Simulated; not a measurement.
Input and output of a self-consistent single point for a (001) slab of HgTe (cut from a parent of space group no. 216; 8 atoms in the cell).

Method: PBE with spin-orbit coupling (plane waves, PAW).

```yaml
crystal:
  lattice:
    - [4.73975, 0.00000, 0.00000]
    - [-4.73975, 4.73975, 0.00000]
    - [0.00000, 0.00000, 23.51500]
  atoms:
    - { symbol: Hg, position: [0.00000, 0.00000, 0.46502] }
    - { symbol: Hg, position: [0.00000, 0.50000, 0.32511] }
    - { symbol: Hg, position: [0.00000, 0.00000, 0.74484] }
    - { symbol: Hg, position: [0.00000, 0.50000, 0.60493] }
    - { symbol: Te, position: [0.50000, 0.50000, 0.39507] }
    - { symbol: Te, position: [0.50000, 0.00000, 0.25516] }
    - { symbol: Te, position: [0.50000, 0.50000, 0.67489] }
    - { symbol: Te, position: [0.50000, 0.00000, 0.53498] }
```

Reference input (self-consistent single point, DFT, PBE, plane waves, default PAW files): basis.ecutwfc = 420 eV; kpoints.mp_grid.grid = 5 5 1; hamiltonian.xc = pbe; hamiltonian.pseudopotentials = {kind: paw} (the program's default PAW files); scf.occupations.method = gaussian; scf.occupations.width = 0.1 eV; efield.axis = 3; efield.dipole_correction = true. This run's input differs from it in these lines:

```diff
@@ -21,2 +21,5 @@
   pseudopotentials: { kind: paw }
+magnetization:
+  noncollinear: true
+  spin_orbit: true
 efield:
```

The program printed (abridged):

```
SCF iter   1: F=—  HF=-83347.970921 eV  |F-HF|=—  |Δ(HF+E_count)|=         —  Δρ=1.94e-2  dr2=1.71e1  dr2_m=0.00e0 (ungated)  ethr=3.10e-3  |M|=0.00e0 ∫|m|=0.00e0 μB  |m|>n=0.0e0 m-floor=0.0e0 τ_xc=0.0e0  β_m=1.00  p=0.000 e·Å  D=3.61e-6 V/Å  [...]
all-band conjugate gradients solve this SCF's bands
efield: sawtooth ramp at fractional position 0.9500 (placed from the atoms, in the widest stretch of the axis that holds none …
   [... lines left out ...]
SCF 1 converged in 14 iterations: F = -83346.551017 eV  dr2 = 9.14e-9
Magnetization: |M| = 0.0000 μB,  M = (+0.0000, +0.0000, +0.0000) μB
Absolute magnetization: 0.0000 μB (∫|m|)
  site 0: m = (+0.0000, +0.0000, +0.0000) μB, |m| = 0.0000 μB  (R = 1.19 Å)
  site 1: m = (+0.0000, +0.0000, +0.0000) μB, |m| = 0.0000 μB  (R = 1.19 Å)
  site 2: m = (+0.0000, +0.0000, +0.0000) μB, |m| = 0.0000 μB  (R = 1.19 Å)
  site 3: m = (+0.0000, +0.0000, +0.0000) μB, |m| = 0.0000 μB  (R = 1.19 Å)
  site 4: m = (+0.0000, +0.0000, +0.0000) μB, |m| = 0.0000 μB  (R = 1.19 Å)
  site 5: m = (+0.0000, +0.0000, +0.0000) μB, |m| = 0.0000 μB  (R = 1.19 Å)
  site 6: m = (+0.0000, +0.0000, +0.0000) μB, |m| = 0.0000 μB  (R = 1.19 Å)
  site 7: m = (+0.0000, +0.0000, +0.0000) μB, |m| = 0.0000 μB  (R = 1.19 Å)
Free energy (F): -83346.551017 eV
   [... lines left out ...]
Fermi energy:    1.920069 eV
Levels:          The Fermi level and band energies are counted from a zero that moves with the ramp; work functions are not
   [... lines left out ...]
  atom   2  Hg     0.00000000     0.00000000    -0.54104901
  atom   3  Hg     0.00000000     0.00000000     0.03130726
  atom   4  Hg     0.00000000     0.00000000    -0.16177547
  atom   5  Te     0.00000000     0.00000000     0.27880202
  atom   6  Te     0.00000000     0.00000000     0.42367497
  atom   7  Te     0.00000000     0.00000000     0.02201786
  atom   8  Te     0.00000000     0.00000000     0.16132230
```

The run converged in 14 iterations. Against the reference run the largest force goes from 0.571 to 0.541 eV/Å.

The starting cell comes from a database of computed structures (which also holds hypothetical and non-ambient phases and stackings), without a prior relaxation at this level. The slab is cut from that crystal, and its faces are unrelaxed. Its lattice was rescaled in the plane by a random factor within 2.5 % of one.

Cost on one core of a shared machine: roughly 3 min.

Keys are those of the program.
